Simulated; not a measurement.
The starting structures come from a database of crystals and need not be the phases stable at ambient conditions.

Crystal: BaTe₂ (I4/mcm, not sure to be the ambient phase, 6 atoms a cell, 40.0 Å³ an atom); planes in its conventional cell.

Computed with r2SCAN (plane waves, PAW).

The gap is the functional's own. No spin-orbit coupling. Mid-gap values are interpolated on the energy grid. κ is the slowest decay found on a coarse mesh of wavevectors in the plane (6×6 for (110) and (101), 4×4 for (100) and (001)); a finer mesh could lower it, so small differences between planes are not settled.

```csv
plane,area of the cell (Å²),mid-gap κ (1/Å),largest κ in the gap (1/Å)
(110),46.7,0.11,0.12
(101),42.3,[?],[?]
(100),66.0,[?],[?]
(001),52.8,[?],[?]
```

Q: The slowest decay depends on the direction. Supply the withheld values.

A: 
- (101), mid-gap κ (1/Å): 0.17
- (101), largest κ in the gap (1/Å): 0.18
- (100), mid-gap κ (1/Å): 0.15
- (100), largest κ in the gap (1/Å): 0.15
- (001), mid-gap κ (1/Å): 0.21
- (001), largest κ in the gap (1/Å): 0.22
